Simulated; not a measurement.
Stackings of AgI, each relaxed in full at PBE; most need not occur in nature. Hexagonality is the share of layers with hexagonal neighbours. Left out are stackings that lost their coordination or have a gap under 0.1 eV; one stacking stands for each hexagonality.

Methods: PBE (plane waves to 420 eV, PAW); HSE06 (plane waves to 420 eV, PAW). Geometries and values that name no level are of the first. Scalar-relativistic, without spin–orbit coupling; PBE gaps are too small against experiment; with elements this heavy it can move edges by tenths of an eV. HSE06 ran on meshes of its own (6×6×6, 6×6×3, 6×6×2, 6×6×1); its edges and gaps are taken over the mesh and over extra points off it, mostly where PBE has its edges.

| polytype (h, c layers) | hexagonality (%) | PBE gap (eV) |
|---|---|---|
| 3C (c) | 0 | 1.34 |
| 6H (hcchcc) | 33.30 | 1.35 |
| 5H (hccch) | 40.00 | 1.35 |
| 12R (hcch) | 50.00 | 1.35 |
| 9R (hch) | 66.70 | 1.36 |
| 2H (hh) | 100.0 | 1.37 |

Does y = a + b x describe these rows, with x the second column and y the third?

Yes, within rounding: the gap never falls as hexagonality grows, and a straight line from 1.34 eV (3C) to 1.37 eV (2H) passes through all rows to about 0.01 eV. The change is so small that values rounded to 0.01 eV can't tell a line from a gentle curve.
